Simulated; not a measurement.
The boundary is one mirror-built cell; no search for the lowest one was made.

System: mirror twin boundary on (111) in WC (Fm-3m), on a plane of C, the half below it mirrored, in-plane lattice of the filed cell; relaxed on a coarser mesh with the in-plane cell held.

Zero-bias coherent transport, averaged over 0.1 eV about the Fermi level.

Values are means of three energies within 0.05 eV of the Fermi level, on a potential converged at a Fermi-Dirac width of 0.05 eV. Resistances leave out the leads' Sharvin resistance. Spin-orbit coupling is left out.

Estimate the specific resistance of the junction and the share of channels that pass that PBE returns for this system.

AR = 0.24 × 10⁻¹⁵ Ω m²; 72 % of the channels of the narrower lead pass.
